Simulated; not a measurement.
```xyz
3
Lattice="3.3739 0.0000 0.0000 0.0000 3.3739 0.0000 1.6869 -1.6869 2.3021" Properties=species:S:1:pos:R:3 pbc="T T T"
O      0.0000     0.0000     0.0000
Li     3.3739     1.6869     1.1511
Li     1.6869     0.0000     1.1511
```

No spin polarisation.

The values are results of PBE (plane waves to 420 eV, PAW, no spin-orbit coupling), not measurements. Γ-centred 12×12×12 mesh, Fermi–Dirac width 0.05 eV.

Task: What pressure (mean of the normal stresses, compression positive) does the calculation give?

Result: -4.07 GPa.

Task: Predict the band gap.

Result: 4.75 eV.

The cells carry an imposed strain or load. No phonon test of stability was made. The cell was made from Li₂O in the anti-fluorite structure (space group Fm-3m, No. 225) by this change: biaxial strain +3.14 %, plane normal [001], relaxed out of plane.

The program is a first-principles code.
